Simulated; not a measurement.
The reference is PtS2 in the CdI2 type structure (space group P-3m1, No. 164; a = 3.5836 Å, c = 4.6564 Å; layered, stacked along the Cartesian z axis).

Computed with PBE-D3(BJ) (plane waves to 420 eV, PAW, without spin-orbit coupling).

One thing is altered: a free-standing slab of 3 layers (9 atoms, 3 a layer) is cut normal to the stacking axis, with 15 Å of vacuum and the in-plane cell relaxed.

### Question
Predict the new thickness between the outermost nuclei.

### Answer
The thickness between the outermost nuclei comes out as 11.91 Å.

### Question
How does this affect the excess energy per area of both faces?

### Answer
The excess energy per area of both faces (slab less bulk energy over the cell's area: twice a surface energy) is 0.6 J/m² (uncertain by up to 0.1 J/m²).

The excess energy carries the mismatch between the slab's and the bulk's meshes. No phonon test of stability was made. The final runs are not spin-polarised.

The program is an electronic-structure code.
